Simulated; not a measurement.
BaBrF (P4/nmm, No. 129, 6 atoms in the cell; start COD 9011174) was calculated with HSE06 (PAW).

Settings: plane-wave cutoff 460 eV, 6×6×4 k mesh (along the axes of the cell as run), Fermi–Dirac smearing 0.01 eV, scalar-relativistic PAW data made under PBE.

Cell (measured lattice):

```cif
data_Ba2Br2F2
_chemical_formula_sum 'Ba2 Br2 F2'
_space_group_name_H-M_alt 'P 1'
_space_group_IT_number 1
_cell_length_a 4.50800
_cell_length_b 4.50800
_cell_length_c 7.44100
_cell_angle_alpha 90.000
_cell_angle_beta 90.000
_cell_angle_gamma 90.000
loop_
_space_group_symop_operation_xyz
  'x, y, z'
loop_
_atom_site_label
_atom_site_type_symbol
_atom_site_fract_x
_atom_site_fract_y
_atom_site_fract_z
_atom_site_occupancy
Ba1 Ba 0.50000 0.00000 0.19110 1
Ba2 Ba 0.00000 0.50000 0.80890 1
Br1 Br 0.50000 0.00000 0.64970 1
Br2 Br 0.00000 0.50000 0.35030 1
F1 F 0.00000 0.00000 0.00000 1
F2 F 0.50000 0.50000 0.00000 1
```

Give the computed band gap.


- band gap: 6.06 eV (on the SCF k mesh)

Note: the file's cell can be that of a phase stable at another temperature; cell and atoms aren't relaxed at this level (largest force component 0.02 eV/Å, pressure 0.7 GPa).

Spin–orbit coupling is not included.

Computing time: around 5 core-minutes (rough).

The program is a first-principles code.
